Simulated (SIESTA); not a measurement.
# Predicting one run from its neighbours: the energy of slabs against their depth, the (001) slab of BN (cut from a parent of space group no. 194; 4 atoms in the cell)

```
BN
1.0
    2.49148     0.00000     0.00000
   -1.24574     2.15768     0.00000
    0.00000     0.00000    17.31340
B N
2 2
Direct
  0.66667   0.33333   0.40431
  0.33333   0.66667   0.59569
  0.33333   0.66667   0.40431
  0.66667   0.33333   0.59569
```
(The smallest cell of the table.)

Method of the run: GGA PBE, numerical atomic orbitals DZP, PseudoDojo PBE standard norm-conserving potentials (rewritten from UPF to PSML) (SIESTA).

Base settings: XC.functional = GGA; XC.authors = PBE; potentials = PseudoDojo PBE standard; PAO.BasisSize = DZP; PAO.EnergyShift = 0.01 Ry; MeshCutoff = 300 Ry; kgrid.MonkhorstPack = 5 5 1; OccupationFunction = FD; ElectronicTemperature = 116.05 K; MaxSCFIterations = 150.

The starting cell has typed, rounded lattice constants, without a prior relaxation at this level. The slab is cut from that crystal, and its faces are unrelaxed. Its lattice was rescaled by up to half a per cent. This is layered hexagonal BN, and the cut runs between its sheets and breaks no covalent bonds, so leaving spin polarisation off is safe. Plain PBE lacks the dispersion forces that mainly hold the sheets together, and the superposition error of the atom-centred basis adds false binding between them, so the surface energy here isn't a realistic one.

Deep slabs follow E = 2Aγ + N·e, so a straight line through E against N gives the surface energy without a separate bulk run; a round N·e is taken off to keep the numbers short. The area A is 5.376 Å².

| atoms N | E − N·(-182.202 eV) (eV) |
|---|---|
| 4 | 0.0275 |
| 8 | 0.0208 |
| 12 | ? |
| 16 | 0.0067 |
| 20 | -0.0004 |

Q: Fit the line to the 4 rows given and predict the withheld one.

A: Means: x̄ = 12.000, ȳ = 0.013650. Σ(x − x̄)(y − ȳ) = -0.2796 and Σ(x − x̄)² = 160.0, so b = -0.001747 and a = ȳ − b·x̄ = 0.034614; γ = a/2A = 0.052 J/m² (unrelaxed, without dispersion) and e = -182.2037 eV per atom. The largest residual of the fitted rows is 0.00016. At x = 12 the line gives 0.0136 eV. The run gave 0.0138 eV, a miss of 0.0002 eV. The rows were chosen because the form fits them, the withheld one included, so this shows the method and is no test of the form.
